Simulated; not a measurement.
The reference is Zr in the hcp (Mg type) structure (space group P6_3/mmc, No. 194; a = 3.230 Å, c = 5.179 Å; relaxed with 0.1 eV smearing). Axes: x lies along a and z along c of the hexagonal cell.

All numbers come from PBE (plane waves to 420 eV, PAW, scalar-relativistic without spin-orbit coupling).

For the base:

| Property | Value |
|---|---|
| Shortest interatomic distance | 3.191 Å |
| Pressure | 0.0 GPa |

Perturbation: uniaxial strain ε_xx = +2.50 %, all other strain components held at zero; the atoms relax in the strained cell.

### Question
What happens to the shortest interatomic distance?

### Answer
The shortest interatomic distance rises by 0.007 Å (3.191 Å → 3.198 Å).

### Question
Predict the new pressure.

### Answer
The pressure (mean of the normal stresses, compression positive) goes from zero to -2.2 GPa.

### Question
Estimate the effect on the largest internal atomic displacement.

### Answer
The largest internal atomic displacement amounts to 0.024 Å.

Stability against distortions was not tested. The final runs are not spin-polarised.

The program is a first-principles code.
